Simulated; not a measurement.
Starting structure for the (10-10) surface of alpha quartz in its 1x1 cell (cut with top plane O, bottom plane O), relaxed from an ideal cut (the real face may reconstruct), outermost plane spacing 0.42 Å in the ideal cut (one of several cuts of this face), with 2 O a cell over the bulk's ratio, from a spin-polarised start.

```xyz
23
Lattice="5.0211 0.0000 0.0000 0.0000 5.5095 0.0000 0.0000 0.0000 27.0000" Properties=species:S:1:pos:R:3 pbc="T T T"
O      3.9501     2.5419     8.0401
O      0.8283     0.7054     8.4606
Si     4.9037     1.8365     9.1516
O      0.8283     2.9676     9.8425
O      3.9501     1.1311    10.2630
O      2.7533     4.3784    10.9540
Si     1.3140     3.6730    11.2241
Si     3.8246     0.0000    11.4275
O      0.2428     4.8041    11.6976
O      1.4395     2.5419    12.3886
O      3.3388     0.7054    12.8091
Si     2.3931     1.8365    13.5000
O      3.3388     2.9676    14.1909
O      1.4395     1.1311    14.6114
O      0.2428     4.3784    15.3024
Si     3.8246     3.6730    15.5725
Si     1.3140     0.0000    15.7759
O      2.7533     4.8041    16.0460
O      3.9501     2.5419    16.7370
O      0.8283     0.7054    17.1575
Si     4.9037     1.8365    17.8484
O      0.8283     2.9676    18.5394
O      3.9501     1.1311    18.9599
```

The numbers are results of PBE (plane waves to 420 eV, PAW), not measurements.

Slab: 23 atoms, O16Si7, 10.9 Å thick at the start; k 5x5x1, smearing 0.025 eV, dipole-corrected; all atoms relaxed; no symmetry held; spin-polarised from one start with parallel moments (other orders not tried), no spin-orbit, no U.

Q: Which atoms move most when this structure relaxes, how far, and what energy is gained?

A: the energy falls by 0.41 eV. The run ends with a moment of 4.0 μB a cell. Moves over a fifth of the largest (Å, atoms counted from 1):

```tsv
atom	Δx	Δy	Δz
O22	-0.14	-0.13	0.33
O2	-0.14	0.13	-0.33
O1	0.12	-0.15	-0.21
O23	0.12	0.15	0.21
```

Path of the relaxation:

```
step  E − E_final (eV)  largest force component (eV/Å)
----  ----------------  ------------------------------
1                0.405                           0.570
2                0.322                           0.500
3                0.057                           0.270
4                0.026                           0.349
5                0.001                           0.044
6                0.000                           0.018
```
